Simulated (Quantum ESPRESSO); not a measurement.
# Worked example: self-consistent single point of LaAl3Au (I4mm, 5 atoms in the cell) in Quantum ESPRESSO

Method of the run: PBEsol, GBRV 1.5 ultrasoft (PBESOL) pseudopotentials (plane waves; Quantum ESPRESSO).

The input file:

```fortran
&control
   calculation = 'scf',
   prefix = 'laal3au',
   outdir = './work',
   pseudo_dir = './',
   tprnfor = .true.,
   tstress = .true.,
/
&system
   ibrav = 7,
   celldm(1) = 8.24470501,
   celldm(3) = 2.5033612887,
   nat = 5,
   ntyp = 3,
   ecutwfc = 40,
   ecutrho = 320,
   occupations = 'smearing',
   smearing = 'fd',
   degauss = 0.0073499,
/
&electrons
   conv_thr = 1.0d-10,
/
ATOMIC_SPECIES
La   138.9055  la_pbesol_v1.uspp.F.UPF
Al    26.9815  al_pbesol_v1.uspp.F.UPF
Au   196.9666  au_pbesol_v1.uspp.F.UPF
ATOMIC_POSITIONS angstrom
La    0.00000000    0.00000000   10.80267241
Al    0.00000000    0.00000000    4.35075480
Al    0.00000000    2.18145500    2.73343392
Al   -2.18145500    0.00000000    2.73343392
Au    0.00000000    0.00000000    6.85919676
K_POINTS automatic
7 7 7  0 0 0
```

The program printed (abridged):

```
     G-vector sticks info
     --------------------
     sticks:   dense  smooth     PW     G-vecs:    dense   smooth      PW
     Sum        2337    1165    357                67855    24037    4015

     bravais-lattice index     =            7
     lattice parameter (alat)  =       8.2447  a.u.
     unit-cell volume          =     701.4858 (a.u.)^3
     number of atoms/cell      =            5
     number of atomic types    =            3
     number of electrons       =        31.00
     number of Kohn-Sham states=           20
     kinetic-energy cutoff     =      40.0000  Ry
     charge density cutoff     =     320.0000  Ry
     scf convergence threshold =      1.0E-10
     mixing beta               =       0.7000
     number of iterations used =            8  plain     mixing
     Exchange-correlation= SLA  PW   PSX  PSC
                           (   1   4  10   8   0   0   0)

     crystal axes: (cart. coord. in units of alat)
               a(1) = (   0.500000  -0.500000   1.251681 )
               a(2) = (   0.500000   0.500000   1.251681 )
               a(3) = (  -0.500000  -0.500000   1.251681 )

     reciprocal axes: (cart. coord. in units 2 pi/alat)
               b(1) = (  1.000000 -1.000000  0.000000 )
               b(2) = (  0.000000  1.000000  0.399463 )
               b(3) = ( -1.000000  0.000000  0.399463 )

     ./la_pbesol_v1.uspp.F.UPF
     Pseudo is Ultrasoft + core correction, Zval = 11.0
     Using radial grid of  995 points,  8 beta functions with:
     Q(r) pseudized with  8 coefficients,  rinner =    1.700   1.700   1.700
                                                       1.700   1.700   1.700
                                                       1.700

     ./al_pbesol_v1.uspp.F.UPF
     Pseudo is Ultrasoft + core correction, Zval =  3.0
     Using radial grid of  893 points,  3 beta functions with:
     Q(r) pseudized with  8 coefficients,  rinner =    0.900   0.900   0.900
                                                       0.900   0.900

     ./au_pbesol_v1.uspp.F.UPF
     Pseudo is Ultrasoft + core correction, Zval = 11.0
     Using radial grid of  985 points,  7 beta functions with:
     Q(r) pseudized with  6 coefficients,  rinner =    1.900   1.900   1.900
                                                       1.900   1.900   1.900
                                                       1.900

     atomic species   valence    mass     pseudopotential
     La               11.00   138.90550     La( 1.00)
     Al                3.00    26.98150     Al( 1.00)
     Au               11.00   196.96660     Au( 1.00)

      8 Sym. Ops. (no inversion) found

   Cartesian axes

     site n.     atom                  positions (alat units)
         1        La     tau(   1) = (   0.0000000   0.0000000   2.4760246  )
         2        Al     tau(   2) = (   0.0000000   0.0000000   0.9972140  )
         3        Al     tau(   3) = (   0.0000000   0.5000000   0.6265162  )
         4        Al     tau(   4) = (  -0.5000000   0.0000000   0.6265162  )
         5        Au     tau(   5) = (   0.0000000   0.0000000   1.5721610  )

     number of k points=    40  Fermi-Dirac smearing, width (Ry)=  0.0073
                       cart. coord. in units 2pi/alat
        k(    1) = (   0.0000000   0.0000000   0.0000000), wk =   0.0058309
        k(    2) = (  -0.1428571   0.0000000   0.0570661), wk =   0.0466472
        k(    3) = (  -0.2857143   0.0000000   0.1141323), wk =   0.0466472
   [... 37 lines left out ...]

     Dense  grid:    67855 G-vectors     FFT dimensions: (  72,  72,  72)

     Smooth grid:    24037 G-vectors     FFT dimensions: (  48,  48,  48)

     Initial potential from superposition of free atoms

     starting charge      30.9634, renormalised to      31.0000

     negative rho (up, down):  7.620E-02 0.000E+00

     Self-consistent Calculation

     iteration #  1     ecut=    40.00 Ry     beta= 0.70
     Davidson diagonalization with overlap
     ethr =  1.00E-02,  avg # of iterations =  2.0

     negative rho (up, down):  4.860E-02 0.000E+00

     total energy              =    -236.59308102 Ry
     estimated scf accuracy    <       0.88968031 Ry

     iteration #  2     ecut=    40.00 Ry     beta= 0.70
     Davidson diagonalization with overlap
     ethr =  2.87E-03,  avg # of iterations =  5.5

     negative rho (up, down):  5.337E-02 0.000E+00

     total energy              =    -236.83237893 Ry
     estimated scf accuracy    <       2.49794338 Ry

     iteration #  3     ecut=    40.00 Ry     beta= 0.70
     Davidson diagonalization with overlap
     ethr =  2.87E-03,  avg # of iterations =  2.2

     negative rho (up, down):  5.767E-02 0.000E+00

     total energy              =    -237.14227351 Ry
     estimated scf accuracy    <       0.10095126 Ry

   [... 9 blocks of this kind left out ...]

     iteration # 13     ecut=    40.00 Ry     beta= 0.70
     Davidson diagonalization with overlap
     ethr =  7.48E-12,  avg # of iterations =  5.8

     negative rho (up, down):  5.752E-02 0.000E+00

     total energy              =    -237.17749385 Ry
     estimated scf accuracy    <          3.2E-09 Ry

     iteration # 14     ecut=    40.00 Ry     beta= 0.70
     Davidson diagonalization with overlap
     ethr =  7.48E-12,  avg # of iterations =  3.8

     negative rho (up, down):  5.752E-02 0.000E+00

     End of self-consistent calculation

          k = 0.0000 0.0000 0.0000 (  3017 PWs)   bands (ev):

   -22.5526  -6.3431  -6.1421  -6.1421   0.7569   4.0074   4.1167   4.4393
     4.4393   4.9433   6.3198   6.5537   8.5537   8.5537   8.6959  11.2925
    11.2925  11.3839  11.7763  12.2314

          k =-0.1429 0.0000 0.0571 (  2995 PWs)   bands (ev):

   -22.5503  -6.3384  -6.1952  -6.1377   0.9700   3.9781   4.1159   4.3977
     4.4314   4.9279   5.8825   6.9321   7.9907   8.7196   9.3087  10.6413
    10.7757  11.6692  11.9129  12.2272

   [... 38 blocks of this kind left out ...]

     the Fermi energy is    10.0378 ev

!    total energy              =    -237.17749385 Ry
     estimated scf accuracy    <          1.6E-11 Ry
     smearing contrib. (-TS)   =      -0.00353717 Ry
     internal energy E=F+TS    =    -237.17395668 Ry

     The total energy is F=E-TS. E is the sum of the following terms:
     one-electron contribution =     -14.03204145 Ry
     hartree contribution      =      27.65930657 Ry
     xc contribution           =    -123.53870414 Ry
     ewald contribution        =    -127.26251766 Ry

     convergence has been achieved in  14 iterations

     negative rho (up, down):  5.752E-02 0.000E+00

     Forces acting on atoms (cartesian axes, Ry/au):

     atom    1 type  1   force =    -0.00000000    0.00000000    0.00178425
     atom    2 type  2   force =     0.00000000    0.00000000    0.00281162
     atom    3 type  2   force =     0.00000000    0.00000000   -0.00167391
     atom    4 type  2   force =     0.00000000    0.00000000   -0.00167391
     atom    5 type  3   force =    -0.00000000    0.00000000   -0.00124806

     Total force =     0.004272     Total SCF correction =     0.000004

     negative rho (up, down):  5.752E-02 0.000E+00
          total   stress  (Ry/bohr**3)                   (kbar)     P=      -16.41
  -0.00010020  -0.00000000   0.00000000          -14.74       -0.00        0.00
  -0.00000000  -0.00010020   0.00000000           -0.00      -14.74        0.00
   0.00000000   0.00000000  -0.00013419            0.00        0.00      -19.74

   JOB DONE.
```

The run converged in 14 iterations.

The starting cell comes from a database of computed structures (which also holds hypothetical and non-ambient phases and stackings), without a prior relaxation at this level.

Cost on one core of a shared machine: roughly 2 min.
